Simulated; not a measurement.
TaN (P-62m, No. 189) was calculated with PBE-D3(BJ) (PAW).

Numerical settings: plane-wave cutoff 520 eV, scalar-relativistic PAW data made under PBE.

Computed at the level's own relaxed cell.

Task: Give the computed lattice parameter a and lattice parameter c.

Result: 
* **lattice parameter a**: 5.188 Å
* **lattice parameter c**: 2.904 Å

Spin–orbit coupling is not included.

The computed numbers hold no vibrational or temperature effects.

It cost around 5 core-minutes (rough) of CPU time.
